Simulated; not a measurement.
(SiC)7/(AlN)7 zinc blende (110) superlattice on SiC (AlN held in this type, which need not be the stable form), space group Pmm2.

The geometry comes from a PBE relaxation.

```yaml
crystal:
  lattice:
    - [3.09705, 0.00000, 0.00000]
    - [0.00000, 4.37979, 0.00000]
    - [0.00000, 0.00000, 21.75581]
  atoms:
    - { symbol: Si, position: [0.00000, 0.99163, 0.00059] }
    - { symbol: C, position: [0.50000, 0.23048, 0.00107] }
    - { symbol: Si, position: [0.50000, 0.48106, 0.07127] }
    - { symbol: C, position: [0.00000, 0.73117, 0.07039] }
    - { symbol: Si, position: [0.00000, 0.98200, 0.14215] }
    - { symbol: C, position: [0.50000, 0.23206, 0.14249] }
    - { symbol: Si, position: [0.50000, 0.48133, 0.21346] }
    - { symbol: C, position: [0.00000, 0.73152, 0.21346] }
    - { symbol: Si, position: [0.00000, 0.98200, 0.28477] }
    - { symbol: C, position: [0.50000, 0.23206, 0.28442] }
    - { symbol: Si, position: [0.50000, 0.48106, 0.35565] }
    - { symbol: C, position: [0.00000, 0.73117, 0.35652] }
    - { symbol: Si, position: [0.00000, 0.99163, 0.42633] }
    - { symbol: C, position: [0.50000, 0.23048, 0.42585] }
    - { symbol: Al, position: [0.50000, 0.50768, 0.49758] }
    - { symbol: N, position: [0.00000, 0.76803, 0.49718] }
    - { symbol: Al, position: [0.00000, 0.01890, 0.56974] }
    - { symbol: N, position: [0.50000, 0.26906, 0.57067] }
    - { symbol: Al, position: [0.50000, 0.51829, 0.64186] }
    - { symbol: N, position: [0.00000, 0.76932, 0.64147] }
    - { symbol: Al, position: [0.00000, 0.01845, 0.71346] }
    - { symbol: N, position: [0.50000, 0.26937, 0.71346] }
    - { symbol: Al, position: [0.50000, 0.51829, 0.78506] }
    - { symbol: N, position: [0.00000, 0.76932, 0.78544] }
    - { symbol: Al, position: [0.00000, 0.01890, 0.85717] }
    - { symbol: N, position: [0.50000, 0.26906, 0.85624] }
    - { symbol: Al, position: [0.50000, 0.50768, 0.92933] }
    - { symbol: N, position: [0.00000, 0.76803, 0.92974] }
```

Method: HSE06 (plane waves to 420 eV, PAW). No spin–orbit coupling. Its k-point mesh 6×4×1, Fermi–Dirac width 0.01 eV. HSE06 ran on meshes of its own (6×4×1); its edges and gaps are taken over the mesh and over extra points off it, mostly where PBE has its edges.

**Question.** List the levels next to the gap at (0.000, 0.000, 0.500) of this cell's own (folded) zone, from the top of the valence band (the table ends after a fixed count of bands, which can cut a degenerate set).

**Answer.** 
```
band  E − E_v (eV)
----  ------------
v4          -0.557
v3          -0.206
v2          -0.174
v1           0.000
c1           2.538
c2           2.778
c3           3.785
c4           4.034
```
